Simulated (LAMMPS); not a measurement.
Molecular dynamics of a melt of CdS (wurtzite), 1800 atoms, cooled from 2620 K to 300 K at 1e+14 K/s, at zero pressure.

Model: classical MD, pair style sw, file CdTeZnSeHgS0.sw, run in LAMMPS.

```
angle (°)  probability per degree, S-Cd-S
---------  ------------------------------
64.50                              0.0000
67.50                              0.0001
70.50                              0.0001
73.50                              0.0002
76.50                              0.0003
79.50                              0.0008
82.50                              0.0018
85.50                              0.0036
88.50                              0.0065
91.50                              0.0089
94.50                              0.0121
97.50                              0.0170
100.5                              0.0248
103.5                              0.0325
106.5                              0.0388
109.5                              0.0401
112.5                              0.0375
115.5                              0.0302
118.5                              0.0237
121.5                              0.0177
124.5                              0.0123
127.5                              0.0073
130.5                              0.0058
133.5                              0.0035
136.5                              0.0022
139.5                              0.0016
142.5                              0.0011
145.5                              0.0009
148.5                              0.0007
151.5                              0.0003
154.5                              0.0001
157.5                              0.0002
160.5                              0.0001
163.5                              0.0002
166.5                              0.0001
169.5                              0.0001
172.5                              0.0000
```

The data show:
- state found: glass
- most common S-Cd-S angle: in the 3° bin centred on 109.5° (mean of all 110°)

Caution: at ambient pressure real CdS sublimes or decomposes before or as it melts, so this liquid is the model's.
